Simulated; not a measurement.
The reference is C in the graphite type structure (space group P6_3/mmc, No. 194; a = 2.465 Å, c = 6.729 Å; layered, stacked along the Cartesian z axis). Axes: x lies along a and z along c of the hexagonal cell.

All numbers come from Kohn–Sham DFT with the PBE-D3(BJ) functional, run with PAW and 420 eV plane waves, scalar-relativistic without spin-orbit coupling, earlier PAW set.

Before the change:

```
Property          Result
---------------  -------
Pressure         0.0 GPa
Volume per atom  8.85 Å³
Band gap            zero
```

The change: biaxial strain +4.74 %, plane normal [001], relaxed out of plane (Cartesian); in-plane vectors clamped, the third vector and the atoms free.

### Question
What happens to the pressure?

### Answer
The pressure (mean of the normal stresses, compression positive) goes from zero to -31.7 GPa.

### Question
Predict the new volume per atom.

### Answer
The volume per atom goes up by 0.98 Å³ (8.85 Å³ → 9.83 Å³).

### Question
Predict the new band gap.

### Answer
The band gap stays zero.

Both cells were solved on a Γ-centred 15 × 15 × 5 k-mesh. Stability against distortions was not tested.
